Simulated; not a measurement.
Starting structure for Ru on monolayer 1H WS2, one in a 3x3 cell, started at the site 'bridge S-S (span 3.2 Å)'.

Host crystal: monolayer 1H WS2, with a band gap (PBE, scalar-relativistic without spin-orbit coupling).

```
CELL_PARAMETERS angstrom
      9.56220     0.00000     0.00000
     -4.78110     8.28111     0.00000
      0.00000     0.00000    22.50000
ATOMIC_POSITIONS crystal
  W  0.11111 0.22222 0.50000
  W  0.11111 0.55556 0.50000
  W  0.11111 0.88889 0.50000
  W  0.44444 0.22222 0.50000
  W  0.44444 0.55556 0.50000
  W  0.44444 0.88889 0.50000
  W  0.77778 0.22222 0.50000
  W  0.77778 0.55556 0.50000
  W  0.77778 0.88889 0.50000
  S  0.22222 0.11111 0.56983
  S  0.22222 0.44444 0.56983
  S  0.22222 0.77778 0.56983
  S  0.55556 0.11111 0.56983
  S  0.55556 0.44444 0.56983
  S  0.55556 0.77778 0.56983
  S  0.88889 0.11111 0.56983
  S  0.88889 0.44444 0.56983
  S  0.88889 0.77778 0.56983
  S  0.22222 0.11111 0.43017
  S  0.22222 0.44444 0.43017
  S  0.22222 0.77778 0.43017
  S  0.55556 0.11111 0.43017
  S  0.55556 0.44444 0.43017
  S  0.55556 0.77778 0.43017
  S  0.88889 0.11111 0.43017
  S  0.88889 0.44444 0.43017
  S  0.88889 0.77778 0.43017
  Ru 0.05556 0.27778 0.65961
```

Level of theory: PBE (plane waves to 420 eV, PAW).

Model: 28-atom slab, 2x2x1 mesh, Fermi-Dirac 0.01 eV, dipole correction, 1 atoms held, the rest relaxed; held to the part of the start's symmetry that mesh and held atoms allow; spin-polarised, no spin-orbit, no U, no dispersion correction. Held atoms (counted from 1): 5.

Which atoms move most when this structure relaxes, how far, and what energy is gained?

the energy falls by 1.54 eV. The run ends with a moment of 2.0 μB a cell. At the end it is bonded to 3 S + W. In PBE it is, or lies within 0.03 eV of, the lowest of the starts that converged. Moves over a fifth of the largest (Å, atoms counted from 1):

| atom | Δx | Δy | Δz |
|---|---|---|---|
| Ru28 | 0.78 | -0.45 | -0.81 |

Path of the relaxation:

```
step  E − E_final (eV)  largest force component (eV/Å)
----  ----------------  ------------------------------
1                1.536                           1.737
2                1.114                           1.092
4                0.888                           0.653
5                0.659                           0.896
7                0.113                           0.484
8                0.031                           0.409
10               0.000                           0.024
11               0.000                           0.024
```
